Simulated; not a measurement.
Input and output of a self-consistent single point for TiMo₃ (Imm2, 4 atoms in the cell) (unnamed code).

Level of theory: PBEsol, default PAW files made with PBE (plane waves; the unnamed code).

```
TiMo3
1.0
   -1.57786     2.20389     4.46165
    1.57786    -2.20389     4.46165
    1.57786     2.20389    -4.46165
Ti Mo
1 3
Direct
  0.50560   0.00560   0.50000
  0.75659   0.75659   0.00000
  0.24341   0.24341   0.00000
  0.00000   0.50000   0.50000
```

Reference input (self-consistent single point, DFT, PBEsol, plane waves, default PAW files made with PBE): basis.ecutwfc = 420 eV; kpoints.mp_grid.grid = 9 9 9; hamiltonian.xc = pbesol; hamiltonian.pseudopotentials = {kind: paw} (the program's default PAW files); scf.occupations.method = gaussian; scf.occupations.width = 0.1 eV. This run's input differs from it in these lines:

Unnamed-code input:
```diff
@@ -14,3 +14,3 @@
 kpoints:
-  mp_grid: { grid: [9, 9, 9] }
+  mp_grid: { grid: [7, 7, 7] }
 hamiltonian:
@@ -19,3 +19,3 @@
 scf:
-  occupations: { method: gaussian, width: 0.1 }
+  occupations: { method: tetrahedron }
 output:
```

The program printed (abridged):

```
SCF iter   1: F=—  HF=-17166.883204 eV  |F-HF|=—  |Δ(HF+E_count)|=         —  Δρ=6.59e-3  dr2=1.73e-2  ethr=1.77e-3  ⟨swp⟩=4.6  Hψ=7179  notcnv=0
all-band conjugate gradients solve this SCF's bands
preconditioner: auto → Kerker (q_TF=auto, 2.666 Å⁻¹)
SCF iter   2: F=—  HF=-17166.880765 eV  |F-HF|=—  |Δ(HF+E_count)|=   2.44e-3  Δρ=3.29e-3  dr2=5.09e-3  ethr=3.19e-5  ⟨swp⟩=2.2  Hψ=3806  notcnv=0  defer=70
SCF iter   3: F=—  HF=-17166.879847 eV  |F-HF|=—  |Δ(HF+E_count)|=   9.18e-4  Δρ=1.72e-3  dr2=1.79e-3  ethr=9.42e-6  ⟨swp⟩=2.1  Hψ=3007  notcnv=0  defer=70
   [... lines left out ...]
SCF iter   7: F=—  HF=-17166.879908 eV  |F-HF|=—  |Δ(HF+E_count)|=   2.47e-5  Δρ=5.11e-5  dr2=3.33e-6  ethr=1.77e-8  ⟨swp⟩=2.0  Hψ=3003  notcnv=0  defer=70
SCF iter   8: F=-17166.879908 eV  HF=-17166.879908 eV  |F-HF|=3.55e-8  |Δ(HF+E_count)|=   4.59e-7  Δρ=8.46e-6  dr2=5.58e-8  ethr=1.85e-10  ⟨swp⟩=4.8  Hψ=8799  notcnv=0
the band table was not solved further: it holds the bands as the self-consistency loop left them (on a frozen-density pass, as that pass's own solve left …
SCF 1 converged in 8 iterations: F = -17166.879908 eV  dr2 = 5.58e-8
Stability not checked (fill_not_monotonic)
Free energy (F): -17166.879908 eV
Internal energy: -17166.879542 eV  (E = F + TS)
E sigma→0 (E₀):  -17166.879908 eV
Entropy (-TS):   -0.000367 eV (-0.092 meV/atom)
Fermi energy:    19.210668 eV
--- Forces (eV/Å), atoms counted from 1 ---
  atom   1  Ti     0.00000000     0.00000000    -0.45103252
  atom   2  Mo     0.00000000     0.00000000     0.18916139
  atom   3  Mo     0.00000000     0.00000000     0.21070374
  atom   4  Mo     0.00000000     0.00000000     0.05114265
--- Stress (GPa, compression-positive) ---
       -3.613508       0.000000       0.000000
        0.000000      -3.335670       0.000000
        0.000000       0.000000      -3.541277
  P = ⅓ Tr σ = -3.4968 GPa (-34.968 kbar)
  The stress holds the Pulay correction. Without it, at fixed plane waves, as pw.x and ABINIT print it: P = -3.5210 GPa
```

The run converged in 8 iterations. Against the reference run the free energy drops by 2.9 meV/atom, the pressure hardly changes (-3.42 to -3.50 GPa) and the largest force goes from 0.465 to 0.451 eV/Å. The mesh and the occupations change together here, so these differences can't be put down to either alone. In a metal, the forces and stress printed with tetrahedron occupations also need not agree with the slope of the energy; a smearing scheme is the safer choice for them.

The starting cell comes from a database of computed structures (which also holds hypothetical and non-ambient phases and stackings), without a prior relaxation at this level. Its lattice was rescaled by up to half a per cent. One atom was moved a little off its site on purpose. Spin polarisation is off. With a pressure of about -3 GPa the cell is away from its equilibrium volume at this level. The unnamed code's pressure includes its estimate of the finite-basis (Pulay) stress.
